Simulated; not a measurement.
Consider LaN in the rock salt structure (space group Fm-3m, No. 225; a = 5.310 Å; a model cell). Axes: x, y, z lie along the cube axes.

Method: PBE, PAW, cutoff 420 eV, no spin-orbit coupling.

The change: every lattice vector is shortened by 2.84 %, atoms relaxed at fixed cell.

Problem. Predict the stress tensor and what it implies for the stiffness.

Solution. Stress of the strained cell less that of the base (GPa, compression positive):
```
   12.3     0.0     0.0
    0.0    12.3     0.0
    0.0     0.0    12.3
```

Then B = −ΔP/(ΔV/V₀) with ΔV/V₀ = -0.0828 gives secant stiffness values (nonlinear terms included at this strain): B ≈ 149 GPa.

As a check, the harmonic strain energy −½ V₀ Δσ:ε is 61 meV/atom; the computed energy rise is 56 meV/atom.

Stability against distortions was not tested. The base started in P3_121 and relaxed to Fm-3m at this level. All final runs are without spin polarisation.
